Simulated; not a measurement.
# TeO2: response to strain

Start from TeO2 (space group P4_12_12, No. 92, within a small tolerance, reached by relaxing an orthorhombic start; a = 4.9964 Å, b = 4.9993 Å, c = 7.6534 Å). Axes: x, y, z lie along a, b, c of the conventional cell.

Strains are applied to the cell and any free atomic positions relax; under biaxial strain the out-of-plane vector relaxes too; under stress the whole cell relaxes.

Level of theory: plane-wave PAW DFT at the PBE level (unnamed code 420 eV), spin-orbit coupling left out, earlier PAW set.

```json
[
 {"case": "base", "gap character": "indirect, Y–Γ (60 % along) → k = (0.167, 1/3, 0) in the run's primitive reciprocal basis", "smallest direct gap": "2.96 eV", "width of the top valence band": "0.80 eV", "band gap": "2.90 eV", "volume per atom": "15.93 Å³"},
 {"case": "biaxial strain +1.41 %, plane normal [001], relaxed out of plane", "gap character": "indirect, k = (0.167, 0, 0) in the run's primitive reciprocal basis → k = (0.167, 1/3, 0) in the run's primitive reciprocal basis", "smallest direct gap": "2.91 eV", "width of the top valence band": "0.91 eV", "band gap": "2.78 eV", "volume per atom": "16.32 Å³"},
 {"case": "biaxial strain +4.23 %, plane normal [001], relaxed out of plane", "gap character": "indirect, Γ → k = (0.167, 1/3, 0) in the run's primitive reciprocal basis", "smallest direct gap": "2.75 eV", "width of the top valence band": "1.17 eV", "band gap": "2.49 eV", "volume per atom": "17.14 Å³"},
 {"case": "isotropic strain +2.17 %", "gap character": "–", "smallest direct gap": "___", "width of the top valence band": "___", "band gap": "___", "volume per atom": "16.99 Å³"},
 {"case": "uniaxial strain ε_yy = +2.56 %", "gap character": "indirect, k = (0.167, 0, 0) in the run's primitive reciprocal basis → k = (0.167, 1/3, 0) in the run's primitive reciprocal basis", "smallest direct gap": "2.92 eV", "width of the top valence band": "0.90 eV", "band gap": "2.78 eV", "volume per atom": "16.34 Å³"},
 {"case": "uniaxial strain ε_zz = +0.71 %", "gap character": "indirect, Γ–X (60 % along) → k = (0.167, 1/3, 0) in the run's primitive reciprocal basis", "smallest direct gap": "2.96 eV", "width of the top valence band": "0.80 eV", "band gap": "2.90 eV", "volume per atom": "16.04 Å³"},
 {"case": "tensor shear ε_xz = −1.53 %", "gap character": "indirect, Y₂–Γ (40 % along) → k = (0.167, 1/3, 0) in the run's primitive reciprocal basis", "smallest direct gap": "2.95 eV", "width of the top valence band": "–", "band gap": "2.89 eV", "volume per atom": "15.93 Å³"},
 {"case": "uniaxial stress, 0.5 GPa compression along x", "gap character": "indirect, Γ–X (60 % along) → k = (0.167, 1/3, 0) in the run's primitive reciprocal basis", "smallest direct gap": "2.96 eV", "width of the top valence band": "0.78 eV", "band gap": "2.89 eV", "volume per atom": "15.82 Å³"}
]
```

Question: What belongs in the blanks?

Answer: 
- isotropic strain +2.17 %, smallest direct gap: 2.87 eV
- isotropic strain +2.17 %, width of the top valence band: 0.96 eV
- isotropic strain +2.17 %, band gap: 2.77 eV

With Te present, leaving out spin-orbit coupling can change the band edges. Beyond what the load breaks, stability against distortions was not tested. Labels are those of the standard path for a primitive orthorhombic cell (monoclinic for the sheared one).
